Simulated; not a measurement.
Step 5 of the relaxation of N interstitial started as a split pair with N in zinc-blende AlN, charge +2: positions (Å) and forces (eV/Å). Level of theory: PBE, PAW (plane waves to 420 eV). 2×2×2 shifted k-points, spin-polarised from a moment of 1 μB. The relaxation began from the geometry relaxed at the charge before, with small random moves. Other starts of this defect can end lower.

```
65
Lattice="8.8062 0.0000 0.0000 0.0000 0.0000 -8.8062 0.0000 8.8062 0.0000" Properties=species:S:1:pos:R:3:forces:R:3 pbc="T T T"
Al     0.0055    -0.0280     0.0190    0.0423    0.0114   -0.0318
Al    -0.1582     2.0250    -2.3878   -0.0627   -0.0102   -0.0310
Al     2.3876     1.9356     0.2557   -0.1751   -0.0313    0.0469
Al     2.2040    -0.0173    -2.2056   -0.0480   -0.0258    0.0521
N      1.1145     1.0813    -3.3233   -0.0606    0.0270    0.0131
N      3.3130     1.0812    -1.1010    0.0609   -0.0372    0.0626
N      3.3099     3.3021    -3.3216    0.0627    0.0728   -0.0200
Al    -0.1604     4.5781     0.1744   -0.0107   -0.0131   -0.0104
Al     0.0028     6.6297    -2.2290    0.0469   -0.0189    0.0736
Al     2.2051     6.6180    -0.0022   -0.0619    0.0053   -0.0629
Al     2.3795     4.6533    -2.4614   -0.1438    0.0241   -0.0179
N      1.0991     7.7031    -1.1034    0.0214   -0.0026   -0.0296
N      1.0927     5.5895    -3.3970    0.0897    0.0364    0.0033
N      3.3099     5.5127    -1.1069    0.0143    0.0408   -0.0776
N      3.3110     7.7095    -3.3065    0.0329   -0.0201   -0.0146
Al    -0.0051    -0.0259    -4.4303   -0.0634   -0.0018    0.0006
Al     0.0022     2.1753    -6.5805    0.0760    0.0562   -0.0221
Al     2.2044     2.1990    -4.4236   -0.0657    0.0448   -0.0152
Al     2.2204    -0.0578    -6.5535    0.0069    0.0628   -0.0432
N      1.0985     3.3018    -5.5087    0.0164   -0.0142   -0.0018
N      1.0957     1.0050    -7.6146    0.0789   -0.0223    0.0161
N      3.3117     1.0949    -5.4987    0.0441   -0.0013   -0.0313
N      3.3130     3.2963    -7.6940    0.0356   -0.0711    0.0348
Al     0.0011     4.4262    -4.4378    0.0631   -0.0667    0.0206
Al    -0.0048     6.6277    -6.5855   -0.0646   -0.0105   -0.0100
Al     2.2210     6.6520    -4.4568    0.0002   -0.0210    0.0318
Al     2.2045     4.4038    -6.5953   -0.0649   -0.0854    0.0290
N      1.0950     7.7008    -5.5052   -0.0038    0.0049    0.0089
N      1.1146     5.5201    -7.6925   -0.0911   -0.0229   -0.0305
N      3.3107     5.5038    -5.5157    0.0462    0.0028    0.0345
N      3.3119     7.6951    -7.7059    0.0404    0.0222    0.0033
Al     4.4345    -0.0345     0.0105   -0.0181    0.0058   -0.0113
Al     4.4036     2.2069    -2.1969    0.0370    0.0185    0.0198
Al     6.5827     2.1947     0.0018   -0.0008    0.0716   -0.0680
Al     6.5833    -0.0181    -2.2140   -0.0057   -0.0007   -0.0213
N      5.5025     3.3019    -1.1040    0.0029   -0.0326   -0.0040
N      5.4993     1.1098    -3.2940    0.0380   -0.0285   -0.0201
N      7.6969     1.0880    -1.0866    0.0347    0.0187   -0.1205
N      7.6900     3.3216    -3.3230    0.0192   -0.1130   -0.0003
Al     4.4069     4.3944    -0.0092    0.0027   -0.0291   -0.0331
Al     4.4324     6.6324    -2.2160   -0.0267   -0.0133   -0.0228
Al     6.5825     6.6203     0.0063    0.0018   -0.0114    0.0150
Al     6.5805     4.4079    -2.2100    0.0068   -0.0494    0.0600
N      5.5112     7.7029    -1.1046   -0.0069    0.0160    0.0123
N      5.5013     5.5069    -3.3100   -0.0113    0.0039   -0.0218
N      7.6916     5.5169    -1.1230    0.0028    0.0117    0.1294
N      7.6945     7.7120    -3.3099    0.0031    0.0592    0.0008
Al     4.4181    -0.0025    -4.4040   -0.0370    0.0311    0.0254
Al     4.4353     2.1847    -6.5761   -0.0542   -0.0059   -0.0027
Al     6.5792     2.1894    -4.4240    0.0108   -0.0350    0.0046
Al     6.5995    -0.0107    -6.6005    0.0279    0.0196   -0.0122
N      5.5096     3.3007    -5.5068   -0.0054   -0.0010   -0.0022
N      5.5029     1.0953    -7.7047   -0.0076   -0.0306   -0.0012
N      7.6935     1.0952    -5.4985    0.0001   -0.0155    0.0643
N      7.6919     3.2806    -7.6933   -0.0072    0.1321    0.0095
Al     4.4318     4.4134    -4.4371   -0.0201    0.0257    0.0128
Al     4.4177     6.6021    -6.6074   -0.0167   -0.0339   -0.0391
Al     6.5995     6.6122    -4.4151    0.0031   -0.0309    0.0245
Al     6.5818     4.4100    -6.5906   -0.0096    0.0372   -0.0205
N      5.5014     7.7041    -5.5072    0.0140   -0.0003    0.0001
N      5.4996     5.4922    -7.7194    0.0417    0.0204    0.0430
N      7.6936     5.5077    -5.5175   -0.0053    0.0017   -0.0538
N      7.6957     7.6965    -7.7068   -0.0153   -0.0537    0.0200
N      0.9397     3.7185    -1.5438    0.0839   -0.8619    0.8402
N      0.9715     2.8794    -0.6517    0.0545    0.9391   -0.8087
```

The cell's energy here lies 0.47 eV above the relaxed end, reached after 17 steps.
